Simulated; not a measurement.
Band offset of BeTe/ZnS (110) on Si by the potential line-up, from a (110) superlattice of 7 layers of BeTe and 7 of ZnS (both in the zinc blende type), in-plane lattice that of Si; the cell holds Be7Te7Zn7S7. Offsets are the edge of ZnS less that of BeTe.

Levels used, each named beside its values: PBE (plane waves to 420 eV, PAW); HSE06 (plane waves to 420 eV, PAW). Geometries and values that name no level are of the first. No spin–orbit coupling; with elements this heavy it can move edges by tenths of an eV. Its k-point mesh 6×5×1, Fermi–Dirac width 0.01 eV. HSE06 ran on meshes of its own (5×4×5); its edges and gaps are taken over the mesh and over extra points off it, mostly where PBE has its edges.

| quantity (eV) | BeTe | ZnS |
|---|---|---|
| valence edge over the bulk's mean potential (HSE06) | 1.039 | 1.431 |
| conduction edge over the same (HSE06) | 3.128 | 4.603 |

In the superlattice the mean electrostatic potential energy in ZnS lies -2.035 eV against that in BeTe (PBE).

Task: Work out the offsets and the type of alignment.

Result: Valence: 1.431 − (1.039) + (-2.035) = -1.64 eV. Conduction: 4.603 − (3.128) + (-2.035) = -0.56 eV. The junction is type II (staggered).
